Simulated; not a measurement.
3C silicon carbide: the defect Si vacancy

These are PBE, PAW (plane waves to 420 eV) values and carry that method's errors. A 2×2×2 supercell of 64 sites was used; the energies come from a 2×2×2 shifted sampling of its zone. Site at the start: the Si site. Finite-size correction: monopole term and site-potential alignment. Dielectric constants: PBE linear response of the host. Host gap at this level: 1.37 eV. A cell of this size leaves errors of a few tenths of an eV. The semilocal functional narrows the gap, so deep levels can fall outside it. Spin–orbit coupling is left out. Each state is the lowest found from its start.

Formation energies E_f are given with the Fermi level at the valence-band maximum. Chemical conditions: C-rich (Δμ(Si) = -0.41 eV; only phases computed here count, gases as isolated molecules at 0 K); Si-rich (Δμ(Si) = 0.00 eV; only phases computed here count, gases as isolated molecules at 0 K). Reference phases: Si: silicon.

```csv
charge,moment (μB),largest move off a lattice site (Å),image correction with alignment (eV),"E_f, C-rich (eV)","E_f, Si-rich (eV)",above the lowest spin state (eV)
+1†,1.0,0.21,-0.22,–,–,0.00
0,2.0,0.19,0.00,7.25,7.65,0.00
0†,not spin-polarised,0.19,0.00,7.25,7.65,0.00
−1,3.0,0.16,0.54,7.94,8.35,0.00
−1,3.0,0.16,0.54,7.94,8.35,0.00
−2†,2.0,0.16,1.47,–,–,0.00
−2†,not spin-polarised,0.16,1.48,–,–,0.31
−3†,1.0,0.15,2.75,–,–,0.00
```

† Not settled in this cell. At charge 0 this holds only for the non-spin-polarised state, and the level below rests on the settled 2 μB state. The other marked charges are given no level: charge +1: a level filled in part; charge −2: a level filled in part, level within 0.1 eV of a band edge or past it; charge −3: a level filled in part, level within 0.1 eV of a band edge or past it.

Starting moments that weren't kept: charge −1 began with 1 μB and ended with 3.0.

Transition levels above the valence-band maximum: ε(0/−1) = 0.69 eV. With a charge missing or unsettled, these needn't be thermodynamic levels.

Flagged in the runs: a doubtful potential alignment.

All states together cost very roughly 70 core-minutes.
